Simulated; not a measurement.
Impurities on the O site of corundum. The bounds on chemical potentials count only the phases computed here; "not settled" covers levels within 0.1 eV of a band edge and carriers that are partly localised.

All values below come from PBE, PAW (plane waves to 420 eV). Details: 120-site cell; 2×2×2 Γ-centred k-points; host gap 5.85 eV; charged states image-corrected; not converged in cell size; flagged in the runs: for some of the defects a doubtful potential alignment, a host whose relaxation on this sampling wasn't shown to rest, a strain field that reaches the edge of the cell.

```csv
impurity,neighbours in the neutral state (Å),moment (μB),E_f of the neutral state (eV; limit and bounding phases),levels above the VBM (eV)
Cl,"Al 2.16, Al 2.16, Al 2.29, Al 2.29",quenched,–,shallow donor
N,"Al 1.90, Al 1.90, Al 2.03, Al 2.03",1.0,"3.28 (Al-rich, wurtzite AlN)",(+1/0) 0.38; (0/−1) 1.73
S,"Al 2.12, Al 2.12, Al 2.20, Al 2.20",not spin-polarised,–,(+1/0) 0.88
H,"Al 1.67, Al 1.84",1.0,"2.93 (Al-rich, AlH3 (R-3c))",(+1/0) 5.58; (0/−1) 5.65
F,"Al 1.96, Al 1.96, Al 2.22, Al 2.22",quenched,–,shallow donor
```

Deep levels: N, S, H. Shallow donors: Cl, F. Shallow acceptors: none. No level in the gap: none. Not decided here: none.
